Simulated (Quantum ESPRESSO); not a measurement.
A working Quantum ESPRESSO input for B2O3 (P3_121, 15 atoms in the cell) (DFT, LDA (PZ), plane waves, GBRV 1.5 ultrasoft (LDA) pseudopotentials):

```fortran
&control
    calculation = 'scf'
    prefix = 'B2O3'
    outdir = './work'
    pseudo_dir = './'
    verbosity = 'high'
    tprnfor = .true.
    tstress = .true.
/
&system
    ibrav = 0
    nat = 15
    ntyp = 2
    ecutwfc = 40
    ecutrho = 200
    occupations = 'fixed'
    nbnd = 38
/
&electrons
    conv_thr = 1.0e-11
/
ATOMIC_SPECIES
B     10.8100  b_lda_v1.4.uspp.F.UPF
O     15.9990  o_lda_v1.2.uspp.F.UPF
CELL_PARAMETERS angstrom
   4.3374200538     0.0000000000     0.0000000000
  -2.1687100269     3.7563159534     0.0000000000
   0.0000000000     0.0000000000     8.3090200000
ATOMIC_POSITIONS angstrom
B     2.0164448959    2.2689275254    6.4394074098
B     1.3642487295    0.6118287425    0.9000607431
B     3.1254364552    0.8755596856    3.6697340765
B     0.9567264284    2.8807562678    1.8696125902
B    -0.1522651310    1.4873884281    7.4089592569
B    -0.8044612974    3.1444872109    4.6392859235
O    -0.5464715526    2.0666499113    3.8329509260
O     0.6521744793    2.2497327508    6.6026242593
O    -0.1057029267    3.1962492448    1.0632775927
O     2.0630071002    0.5600667087    4.4760690740
O     1.6222384743    1.6896660422    1.7063957407
O     2.8208845062    1.5065832026    7.2457424073
O    -1.8309768144    3.1713448700    5.5393466667
O     0.3377332125    0.5849710834    0.0000000000
O     3.6619536288    0.0000000000    2.7696733333
K_POINTS automatic
6 6 3  0 0 0
```

The run converged in 15 iterations: free energy E − TS -4493.2212 eV; top of the valence band (on the code's own zero) 2.43 eV; gap on the k-point mesh 6.33 eV; pressure -2.80 GPa; largest force (vector length) 0.071 eV/Å. Each of these slips is then made, one at a time:

(1)
```diff
-    conv_thr = 1.0e-11
+    conv_thr = 1.0d-1
```

(2)
```diff
-    ecutrho = 200
```

Task: What happens in each case?

Result: 
(1) A convergence threshold that is too loose. The run converged in 3 iterations without an error; against the sound input the free energy goes up by 19.4 meV/atom, the pressure goes from -2.80 to -24.67 GPa, the largest force goes from 0.071 to 0.676 eV/Å and the gap on the mesh goes from 6.330 to 6.257 eV. The full log also holds: “SCF correction compared to forces is large: reduce conv_thr to get better values”.

(2) The density cutoff falls back to the default of four times ecutwfc, which is lower than the value set before but still enough here. The run converged in 15 iterations, and against the sound input the free energy stays essentially unchanged (within 1 meV/atom), the pressure hardly changes (-2.80 to -2.81 GPa), the largest force stays at 0.071 eV/Å and the gap on the mesh stays at 6.330 eV.

The starting cell comes from a database of computed structures (which also holds hypothetical and non-ambient phases and stackings), without a prior relaxation at this level.

Left out of this page: 3 runs of the series outside the window shown, repeating another row's setting, or not comparable.
